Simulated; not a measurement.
A run: WN with a change (tensor shear ε_xy = +1.19 %); PBEsol (PAW, no spin-orbit coupling).

Input:

Input:
```yaml
crystal:
  lattice:
    - [2.8416715615, 0.0338158916, 0]
    - [-1.3915503596, 2.4440518157, 0]
    - [0, 0, 2.8776311303]
  atoms:
    - { symbol: N, position: [0, 0, 0] }
    - { symbol: W, position: [0.3333333333, 0.6666666667, 0.5] }
basis: { ecutwfc: 420, ecutrho_ratio: 4, xc_grid: 2, fft_grid_basis: typed }
kpoints: { mp_grid: { grid: [23, 23, 20] } }
hamiltonian:
  xc: pbesol
  dispersion: none
  pseudopotentials: { kind: paw }
scf: { occupations: { method: fermi_dirac, width: 0.1 }, convergence: { dr2_threshold: 0.0000000002 } }
relax: { f_tol: 0.005, max_steps: 50 }
output: { forces: true, stress: true }
checkpoint: { write: state.ck, write_every: 1000 }
```

Output (explanatory and most iteration lines left out):

```
Relaxation: its limit of steps is 50 (relax.max_steps)
Pseudopotential: N, paw, valence charge 5
Pseudopotential: W, paw, valence charge 14
Crystal: 2 atoms, lattice volume = 20.121 Å³
Basis set: ecut = 420 eV, 401 PW (Γ), exchange–correlation on 40×40×40 points (8 copies of the dense FFT grid, shifted against one another)
Bands: 14, of which v1, the nominal top of the filled ones, is band 10 counted from 1 (9 counted from 0)
Symmetry: 2 space group operations
Space group: Pm (ITA 6), of the structure as read, at distance tolerance 2.7e-5 Å
k-points: 2915 of 10580 (time reversal used)
Functional: x = pbesol(κ = 0.804, μ = 0.12345679012345678), c = pbesol(β = 0.046)
SCF iter   1: F=—  HF=-10635.634587 eV  |F-HF|=—  |Δ(HF+E_count)|=         —  Δρ=2.82e-2  dr2=1.56e-1  ethr=1.77e-3  ⟨swp⟩=5.0  Hψ=195304  notcnv=0
SCF iter   2: F=—  HF=-10635.616231 eV  |F-HF|=—  |Δ(HF+E_count)|=   1.84e-2  Δρ=1.82e-2  dr2=7.20e-2  ethr=8.19e-4  ⟨swp⟩=1.0  Hψ=64158  notcnv=0
SCF 1 converged in 7 iterations: F = -10635.599913 eV  dr2 = 1.34e-10
relax step   1: F+E_penalty+E_count = -10635.59991316 eV  Δ(F+E_penalty+E_count) = +0.000e0 eV  max|allowed force component| = 7.132e-2 eV/Å  Δτ_max = 0.0000 Å  (7 SCF iters, accepted)
Crystal: 2 atoms, lattice volume = 20.121 Å³
SCF iter   1: F=—  HF=-10635.600104 eV  |F-HF|=—  |Δ(HF+E_count)|=         —  Δρ=3.02e-4  dr2=1.02e-5  ethr=5.28e-8  ⟨swp⟩=2.0  Hψ=158550  notcnv=0
SCF iter   2: F=—  HF=-10635.600098 eV  |F-HF|=—  |Δ(HF+E_count)|=   6.56e-6  Δρ=1.22e-4  dr2=1.11e-6  ethr=5.28e-8  ⟨swp⟩=2.2  Hψ=48918  notcnv=0
SCF 2 converged in 6 iterations: F = -10635.600097 eV  dr2 = 1.82e-13
relax step   2: F+E_penalty+E_count = -10635.60009748 eV  Δ(F+E_penalty+E_count) = -1.843e-4 eV  max|allowed force component| = 3.468e-2 eV/Å  Δτ_max = 0.0017 Å  (6 SCF iters, accepted)
Crystal: 2 atoms, lattice volume = 20.121 Å³
SCF iter   1: F=—  HF=-10635.600161 eV  |F-HF|=—  |Δ(HF+E_count)|=         —  Δρ=2.85e-4  dr2=9.08e-6  ethr=4.79e-7  ⟨swp⟩=2.0  Hψ=105182  notcnv=0
SCF iter   2: F=—  HF=-10635.600155 eV  |F-HF|=—  |Δ(HF+E_count)|=   6.78e-6  Δρ=1.16e-4  dr2=1.01e-6  ethr=4.78e-8  ⟨swp⟩=1.1  Hψ=64838  notcnv=0
SCF 3 converged in 6 iterations: F = -10635.600155 eV  dr2 = 1.76e-13
relax step   3: F+E_penalty+E_count = -10635.60015460 eV  Δ(F+E_penalty+E_count) = -5.712e-5 eV  max|allowed force component| = 1.090e-4 eV/Å  Δτ_max = 0.0016 Å  (6 SCF iters, accepted)
SCF converged after 6 iterations
Free energy (F): -10635.600155 eV
Internal energy: -10635.567228 eV  (E = F + TS)
E sigma→0 (E₀):  -10635.583691 eV
Entropy (-TS):   -0.032927 eV (-16.463 meV/atom)
Fermi energy:    23.158794 eV
--- Forces (eV/Å), atoms counted from 1 ---
  atom   1  N     -0.00010884    -0.00005162     0.00000000
  atom   2  W      0.00010907     0.00005167     0.00000000
--- Stress (GPa, compression-positive) ---
        0.130505      -5.637285      -0.000000
       -5.637285       0.291223      -0.000000
       -0.000000      -0.000000       0.053106
  P = ⅓ Tr σ = 0.1583 GPa (1.583 kbar)
--- Relaxed structure (3 steps of the walk, 3 accepted, 0 SCFs on fresh bases) ---
  atoms:
    - { symbol: N, position: [-0.0011452359943167096, 8.293713068251935e-5, 0.0] }
    - { symbol: W, position: [0.33447856929431663, 0.6665837295693174, 0.49999999999999994] }
```

The cells carry an imposed strain or load. Stability against distortions was not tested. The final runs are not spin-polarised. The cell was made from WN (space group P-6m2, No. 187) by this change: tensor shear ε_xy = +1.19 %.
